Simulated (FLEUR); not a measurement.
**Short convergence ladders for Bi (R-3m, 2 atoms in the cell)**

```
Bi
1.0
    4.14499    -2.26363     0.00000
    4.14499     2.26363     0.00000
    2.90880     0.00000     3.72073
Bi
2
Direct
  0.23824   0.23824   0.23824
  0.76600   0.76600   0.76600
```

Base method: PBEsol, all-electron FLAPW (FLEUR), scalar-relativistic valence in FLEUR.

Base settings: Kmax = 3.8 1/bohr; GmaxXC = 15.2 1/bohr; xcFunctional = PBEs; jspins = 1; l_soc = F; mode = hist; fermiSmearingEnergy = 0.00367493 Htr; mesh (inpgen div1-3) = 4 4 4; inpgen gamma flag = true; Gmax = 15.2 1/bohr.

Core times come from one kind of shared machine, to one figure; runs under 30 s give none.

**The k-point mesh**

Moved along: kpt_gamma.

The second cell is the first with its lattice scaled by 0.98.

Only quantities that move along the ladder and can be compared are tabulated.

```csv
kpt_div,free energy less the last step's (meV/atom),energy of the compressed cell less the first (meV/atom),largest difference of a force vector from the last step's (eV/Å),core time / last (rough)
2 2 2,910.27,100.12,2.784,–
4 4 4,-26.52,12.72,0.232,–
5 5 5,-18.35,12.37,0.139,0.4
7 7 7,-9.36,14.17,0.018,1
10 10 10,0.00,15.20,0.000,1
```

Coarsest kpt_div that holds the free energy within 5 meV/atom: not settled: the last two steps still differ by 9.4 meV/atom, over half the tolerance, so the ladder does not show it.

Coarsest kpt_div that holds the energy of the compressed cell less the first within 2 meV/atom: not settled: the last two steps still differ by 1.0 meV/atom, over half the tolerance, so the ladder does not show it.

Coarsest kpt_div that holds the forces within 0.02 eV/Å: not settled: the last two steps still differ by 0.018 eV/Å, over half the tolerance, so the ladder does not show it.

Two neighbours can agree and both be off: 4 4 4 and 5 5 5 differ by 0.35 meV/atom in the energy of the compressed cell less the first, yet lie up to 2.8 meV/atom from the last step.

**The k-point mesh at a smearing width of 0.02 eV**

In this ladder: fermiSmearingEnergy = 0.00073499 Htr. Moved along: kpt_gamma.

Only quantities that move along the ladder and can be compared are tabulated.

```csv
kpt_div,free energy less the last step's (meV/atom),largest difference of a force vector from the last step's (eV/Å),core time / last (rough)
3 3 3,-74.08,0.175,0.05
5 5 5,-20.77,0.156,0.10
7 7 7,-12.47,0.029,0.2
14 14 14,0.00,0.000,1
```

Coarsest kpt_div that holds the forces within 0.02 eV/Å: not settled: the last two steps still differ by 0.029 eV/Å, over half the tolerance, so the ladder does not show it.

Coarsest kpt_div that holds the free energy within 5 meV/atom: not settled: the last two steps still differ by 12 meV/atom, over half the tolerance, so the ladder does not show it.

**The setting minDistance**

Moved along: l_f.

The mesh stays at the base's, so the ladder's end is converged at best in this setting alone.

Only quantities that move along the ladder and can be compared are tabulated.

| minDistance | free energy less the last step's (meV/atom) |
|---|---|
| 0.1 me/bohr^3 | -1.25 |
| 0.001 me/bohr^3 | -0.01 |
| 1e-05 me/bohr^3 | 0.00 |
| 1e-07 me/bohr^3 | 0.00 |

Coarsest minDistance that holds the free energy within 1 meV/atom of the last step, with all finer ones: 0.001 me/bohr^3; the step before is off by 1.2 meV/atom.

On the base run: the starting cell has typed, rounded lattice constants, without a prior relaxation at this level. Its lattice was rescaled by up to half a per cent. One atom was moved a little off its site on purpose. Values depend on the basis (sphere radii, cutoffs, local orbitals), which need not be converged.
